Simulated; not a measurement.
ZnO (P6_3mc), the program with r2SCAN, rigid bands. Condition of this run: functional r2SCAN on the same cell. Band gap 1.24 eV, N_c = 2.23e18 cm⁻³ and N_v = 1.33e20 cm⁻³ at 300 K, conductivity masses along z (a = (3.23, 0.00, 0.00) Å; b = (-1.61, 2.80, 0.00) Å; c = (0.00, 0.00, 5.21) Å) of 0.204 mₑ (electrons) and 2.67 mₑ (holes). Take k_BT = 0.02585 eV.

Question: What thermal injection velocity √(2k_BT/πm) limits a ballistic channel along the direction named?

Answer: 1.19e7 cm/s for electrons and 3.29e6 cm/s for holes, a ratio of √(m_h/m_e) = 3.62, for dilute carriers.

Question: Find the intrinsic carrier density and the intrinsic Fermi level.

Answer: n_i = √(N_c N_v) exp(−E_g/2k_BT) = 1.72e19 × exp(−23.98) = 6.6e8 cm⁻³. The level lies (k_BT/2) ln(N_v/N_c) = 53 meV from mid-gap (positive towards the conduction band). Each 0.1 eV added to the gap lowers n_i by a factor of 6.9. r2SCAN puts the gap of ZnO far below the measured one, so the real material's n_i is many orders of magnitude lower.

Question: A film of it is 5 nm thick, with its normal along the direction named. Estimate the confinement energies in an infinite well.

Answer: ħ²π²/(2m t²) = 0.376 eV·nm²/(m/mₑ × t²) gives 73.7 meV for electrons and 5.63 meV for holes, so the gap would widen to about 1.32 eV. Finite barriers and nonparabolic bands lower this, and with several valleys or bands the heaviest mass along the normal sets the lowest level, not this average.

Rigid bands with the computed gap; masses take one relaxation time for all states. Spin-orbit coupling is left out; where it splits the top of the valence band, N_v and the p-type Seebeck coefficient come out somewhat high without it. Geometry: cell and atoms relaxed with PBEsol.
